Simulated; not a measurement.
Consider the following.

```
CELL_PARAMETERS angstrom
      3.96527     0.00000     0.00000
      0.00000     3.96527     0.00000
      0.00000     0.00000     4.06429
ATOMIC_POSITIONS crystal
  Nb 0.50000 0.50000 0.44949
  K  0.00000 0.00000 0.93304
  O  0.50000 0.50000 0.90543
  O  0.50000 0.00000 0.40902
  O  0.00000 0.50000 0.40902
```

No spin polarisation.

Computed with Kohn–Sham DFT with the r2SCAN functional, run with PAW and 500 eV plane waves, without spin-orbit coupling, earlier PAW set. k-mesh 8×8×8 (Γ-centred); smearing 0.05 eV (Fermi–Dirac).

Task: Predict the width of the top valence band, gap character, smallest direct gap and band gap.

Result: 
```json
{
  "width_of_the_top_valence_band": "1.38 eV",
  "gap_character": "indirect, A → Γ",
  "smallest_direct_gap": "2.91 eV",
  "band_gap": "2.02 eV"
}
```

Load acts through the strain it causes; cell and atoms are relaxed under it. Whether these cells are dynamically stable was not tested. The cell was made from KNbO₃ (space group P4mm, No. 99) by this change: pressure 2.1 GPa. This is not the structure that KNbO3 has at room temperature and ambient pressure.
